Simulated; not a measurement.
System: B-vacancy pair (B on one host Si site, one Si site vacant) in silicon (charge state +1). These are PBE, PAW (plane waves to 420 eV) values and carry that method's errors.

Settings: 216 host sites, the relaxed PBE lattice, one k-point at (0.250, 0.250, 0.250), smearing 0.01 eV, spin-restricted, no image-charge correction. No zero-point or tunnelling terms. The charge state is imposed; whether it is stable for some Fermi level was not computed. Forms of the defect that were not tried may lie lower.

The step: the B atom itself jumps into the vacancy (B-vacancy distance between ideal sites 2.37 Å throughout); the atom moves 3.49 Å along (0.37, 0.37, 0.37) of the unit cell; the moving atom starts with neighbours 3 Si at 2.04 Å and ends with 3 Si at 2.04 Å. On the band's own sampling the forward barrier is 2.32 eV. Harmonic modes of the moving B atom alone, all others held, come from finite differences of 0.015 Å. The program found a first-order saddle point.

Question: Give the atom's modes at both geometries.

Answer: start 10.5, 18.6, 18.6 THz; saddle point 6.1i, 10.2 and 13.2 THz.

Question: What attempt frequency and zero-point change of the barrier follow from these modes alone, and what classical rate at 300 K?

Answer: ν = (10.5 × 18.6 × 18.6) / (10.2 × 13.2) ≈ 27 THz. The zero-point energy changes the barrier by h/2 × (23.4 − 47.6) THz = -0.050 eV. The classical rate is ν exp(−2.32/0.0259) ≈ 3e-26 s⁻¹. One atom's modes give a rough prefactor, not that of the whole cell.
